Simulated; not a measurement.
# ZnGeP2 under a change: As on a P site, symmetric start

Start from a 16-atom supercell of ZnGeP₂ in the chalcopyrite structure (space group I-42d, No. 122; a = 5.500 Å, c = 10.844 Å) at its relaxed geometry.

Modification: a neutral As on a P site, symmetric start, atoms relaxed at fixed cell.

The values are results of PBE (PAW, spin-orbit coupling left out), not measurements. k-mesh 3×4×4 (Γ-centred); smearing 0.01 eV (Fermi–Dirac).

The pressure goes from zero to 1.2 GPa and the energy gained by relaxation amounts to 0.10 eV. The largest displacement of a host atom from its site in the perfect cell is 0.10 Å.

Final structure:

```
CELL_PARAMETERS angstrom
     -5.49991     5.49991     0.00000
      2.74995     2.74995     5.42220
      2.74995     2.74995    -5.42220
ATOMIC_POSITIONS crystal
  Zn 0.25091 0.50104 0.00114
  Zn 0.74028 0.99600 0.50511
  Zn 0.00128 0.99665 0.98512
  Zn 0.50038 0.49920 0.50171
  Ge 0.75035 0.50180 0.00076
  Ge 0.25542 0.99788 0.50156
  Ge 0.00052 0.50620 0.50165
  Ge 0.50052 0.00080 0.00280
  As 0.99774 0.12199 0.37219
  P  0.50236 0.62803 0.87784
  P  0.99922 0.62356 0.87346
  P  0.49855 0.12450 0.37431
  P  0.75061 0.62302 0.37385
  P  0.25475 0.12429 0.87293
  P  0.25053 0.62655 0.37774
  P  0.74660 0.12850 0.87784
```

In so small a cell the defect repeats every few ångströms: this is an ordered compound, not a dilute defect. The As atom started on the ideal P site, and the supercell with As has no symmetry (P1) that could hold the atoms in place. Small starting moments died away, as expected for As, which has as many valence electrons as P. The defect cell is spin-polarised and ends with 0.0 μB.
